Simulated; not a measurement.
Results of LDA (PAW) for Fe₃Si (Fm-3m, No. 225; start mp-2199).

Settings: plane-wave cutoff 500 eV, 12×12×12 k mesh, Fermi–Dirac smearing 0.05 eV, spin-polarised start, scalar-relativistic PAW data made under PBE.

Cell (relaxed at this level):

```
CELL_PARAMETERS angstrom
      0.00000     2.73036     2.73036
      2.73036     0.00000     2.73036
      2.73036     2.73036     0.00000
ATOMIC_POSITIONS crystal
  Fe 0.75000 0.75000 0.75000
  Fe 0.25000 0.25000 0.25000
  Fe 0.50000 0.50000 0.50000
  Si 0.00000 0.00000 0.00000
```

Problem. What does this level give for the magnetic moment (largest site, within a sphere)?

Solution. 
- magnetic moment (largest site, within a sphere) = 2.31 μB

The run finds no gap.

Note: the magnetic order was assumed, not searched for or taken from measurement; the relaxation could not lower the start's symmetry, so the cell can be a saddle point above a distorted one.

Moments are spin moments.

Computed values are for the static lattice.

A start named mp-… is a Materials Project structure, which can be a computed phase never made.

The program is a first-principles code.
